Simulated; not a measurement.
System: HgF (I4/mmm, No. 139; cell taken from a computed entry). Method: r²SCAN-D4 (plane waves, PAW).

Settings: plane-wave cutoff 500 eV, 16×16×16 k mesh, gaussian smearing 0.02 eV, scalar-relativistic PAW data made under PBE.

Cell (relaxed at this level):

Space group I4/mmm (No. 139); a = b = 3.636 Å, c = 10.985 Å, α = β = γ = 90.00°

| atom | site | symmetry | x | y | z |
|---|---|---|---|---|---|
| Hg | 4e | 4mm | 0.0000 | 0.0000 | 0.1152 |
| F | 4e | 4mm | 0.0000 | 0.0000 | 0.3109 |
(The calculation used a cell of 4 atoms; values per cell refer to that cell.)

Problem. Estimate the band gap that the calculation returns.

Solution. 
- band gap = 1.74 eV (on the SCF k mesh)

Note: the relaxation could not lower the start's symmetry, so the cell can be a saddle point above a distorted one.

Spin–orbit coupling is not included.

Computed values are for the static lattice.

The program is an electronic-structure code.
